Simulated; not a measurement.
# A computed series for BAs: alloy series

Consider BAs in the zinc blende structure (space group F-43m, No. 216).

```yaml
crystal:
  lattice:
    - [0.00000, 2.39195, 2.39195]
    - [2.39195, 0.00000, 2.39195]
    - [2.39195, 2.39195, 0.00000]
  atoms:
    - { symbol: As, position: [0.75000, 0.75000, 0.75000] }
    - { symbol: B, position: [0.00000, 0.00000, 0.00000] }
```

The other end (x = 1) is BP in the zinc blende structure (space group F-43m, No. 216): 11.67 Å³/atom, gap 1.41 eV.

P replaces a fraction x of As; each row is one arrangement (x, atoms in the cell, starting space group or random), fully relaxed.

Computed with r2SCAN (PAW; 500 eV plane waves; without spin-orbit coupling).

Notes on the quantities. gap character: in this cell's own zone, which can be folded.

```csv
change,gap character,volume per atom,mixing energy,band gap
base,–,13.69 Å³,–,1.38 eV
"x(P) = 0.25, 8 atoms, P-4m2","indirect, Γ → Z",13.16 Å³,+13 meV/atom,1.12 eV
"x(P) = 0.25, 8 atoms, Pmm2","indirect, Γ → Γ–Z (40 % along)",13.15 Å³,+8 meV/atom,1.31 eV
"x(P) = 0.25, 8 atoms, Cm","indirect, Γ → k = (0.400, 0.400, -0.167) in the run's primitive reciprocal basis",13.16 Å³,+9 meV/atom,1.32 eV
"x(P) = 0.333, 6 atoms, Imm2","indirect, Γ → G₀–X (50 % along)",12.98 Å³,+7 meV/atom,1.31 eV
"x(P) = 0.5, 8 atoms, Cm","indirect, Γ → k = (0.400, 0.400, -0.167) in the run's primitive reciprocal basis",12.64 Å³,+10 meV/atom,1.32 eV
"x(P) = 0.5, 8 atoms, Pmn2_1","indirect, Γ → Γ–Z (40 % along)",12.64 Å³,+10 meV/atom,1.29 eV
"x(P) = 0.667, 6 atoms, I-4m2","indirect, Γ → k = (0.143, 0.143, -0.143) in the run's primitive reciprocal basis",12.31 Å³,+14 meV/atom,1.25 eV
```

These are small ordered cells, not random alloys; other orderings at the same x differ. Stability against distortions was not tested. Labels are those of the standard path for the cell's own space group.
